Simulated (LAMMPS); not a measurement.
An MD run on a melt made from SiC (zinc blende), 512 atoms, at 1600 K and 0 GPa, brought to that temperature within a few picoseconds.

Computed with classical MD, pair style meam, file SiC.meam, run in LAMMPS.

| frequency (THz) | spectral density (1/THz), total | spectral density (1/THz), C | spectral density (1/THz), Si |
|---|---|---|---|
| 0.3970 | 0.0006 | 0.0002 | 0.0004 |
| 1.984 | 0.0036 | 0.0009 | 0.0027 |
| 3.572 | 0.0129 | 0.0031 | 0.0098 |
| 5.159 | 0.0249 | 0.0056 | 0.0193 |
| 6.747 | 0.0354 | 0.0080 | 0.0274 |
| 8.335 | 0.0428 | 0.0099 | 0.0329 |
| 9.922 | 0.0417 | 0.0099 | 0.0318 |
| 11.51 | 0.0351 | 0.0084 | 0.0267 |
| 13.10 | 0.0317 | 0.0079 | 0.0238 |
| 14.68 | 0.0271 | 0.0073 | 0.0198 |
| 16.27 | 0.0241 | 0.0072 | 0.0168 |
| 17.86 | 0.0205 | 0.0073 | 0.0132 |
| 19.45 | 0.0188 | 0.0083 | 0.0105 |
| 21.03 | 0.0169 | 0.0086 | 0.0083 |
| 22.62 | 0.0155 | 0.0091 | 0.0064 |
| 24.21 | 0.0149 | 0.0099 | 0.0051 |
| 25.80 | 0.0159 | 0.0114 | 0.0045 |
| 27.38 | 0.0181 | 0.0136 | 0.0045 |
| 28.97 | 0.0210 | 0.0162 | 0.0048 |
| 30.56 | 0.0226 | 0.0174 | 0.0053 |
| 32.15 | 0.0234 | 0.0180 | 0.0054 |
| 33.73 | 0.0239 | 0.0183 | 0.0056 |
| 35.32 | 0.0220 | 0.0167 | 0.0053 |
| 36.91 | 0.0196 | 0.0146 | 0.0049 |
| 38.50 | 0.0151 | 0.0112 | 0.0039 |
| 40.08 | 0.0110 | 0.0081 | 0.0029 |
| 41.67 | 0.0078 | 0.0057 | 0.0021 |
| 43.26 | 0.0061 | 0.0044 | 0.0017 |
| 44.85 | 0.0050 | 0.0037 | 0.0013 |
| 46.43 | 0.0044 | 0.0033 | 0.0011 |
| 48.02 | 0.0047 | 0.0037 | 0.0010 |
| 49.61 | 0.0045 | 0.0037 | 0.0009 |
| 51.20 | 0.0043 | 0.0035 | 0.0008 |
| 52.78 | 0.0046 | 0.0039 | 0.0007 |
| 54.37 | 0.0044 | 0.0038 | 0.0007 |
| 55.96 | 0.0039 | 0.0034 | 0.0006 |
| 57.55 | 0.0036 | 0.0031 | 0.0005 |
| 59.13 | 0.0032 | 0.0028 | 0.0004 |
| 60.72 | 0.0027 | 0.0024 | 0.0003 |
| 62.31 | 0.0021 | 0.0018 | 0.0003 |
| 63.90 | 0.0017 | 0.0015 | 0.0002 |
| 65.48 | 0.0013 | 0.0012 | 0.0002 |
| 67.07 | 0.0012 | 0.0011 | 0.0001 |
| 68.66 | 0.0010 | 0.0009 | 0.0001 |
| 70.25 | 0.0008 | 0.0007 | 0.0001 |
| 71.83 | 0.0005 | 0.0004 | 0.0001 |
| 73.42 | 0.0004 | 0.0003 | 0.0001 |
| 75.01 | 0.0003 | 0.0003 | 0.0001 |
| 76.60 | 0.0003 | 0.0002 | 0.0001 |
| 78.18 | 0.0002 | 0.0002 | 0.0000 |

Read from the full data:
- state found: slow or partial motion within 42 ps, no clear phase
- mean frequency of the velocity spectrum: 23.3 THz

Caution: this is a quickly cooled, disordered sample in which few atoms move away from their places, not an equilibrium liquid. At 1600 K real SiC is stable as a crystal.
